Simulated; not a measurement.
OH on the (0001) surface of wurtzite GaN (2x2 with 3 H on 4 top atoms; a constructed slab, bottom: 3 H on 4 bottom sites), one in a cell of 36 Å², started at the site 'top H #2'

Host crystal: wurtzite GaN, with a band gap (PBE, scalar-relativistic without spin-orbit coupling).

Calculation: r2SCAN, at the PBE geometry (plane waves to 500 eV, PAW).

Model: 48-atom slab, 13.8 Å thick at the start with caps and adatoms under the adsorbate (thin: gaps and levels are the slab's own), 4x4x1 mesh, Fermi-Dirac 0.01 eV, dipole correction, single point; no symmetry held, on the structure that PBE left; spin-polarised, ending with about 1.0 μB a cell; orders that need a larger cell were not tried, no spin-orbit, no U, no dispersion correction. The program's check for a lower electronic state was not made. At the end it is bonded to Ga. In PBE it is, or lies within 0.03 eV of, the lowest of the starts that converged; the order may differ at this level.

```yaml
energy of the end state, in which the adsorbate took H from the surface, giving H2O, against H2O(g) − ½ H2(g) at the same level: 0.037 eV
gap_of_the_slab_on_its_k_mesh: 0.60 eV
highest_filled_level_below_the_top_vacuum_level: 4.09 eV
change_of_the_step_from_the_bottom_to_the_top_vacuum_level_against_the_clean_slab: -1.32 eV
distance from the binding atom (O) to the nearest Ga: 2.12 Å
magnetic_moment_of_the_cell: 1.00 μB
caution: the clean host was not checked against rearrangement in a larger or rattled cell
note: in the relaxation the adsorbate left its starting site by 2.9 Å
```

A negative adsorption energy means that the adsorbate is more stable on the surface than in its reference.
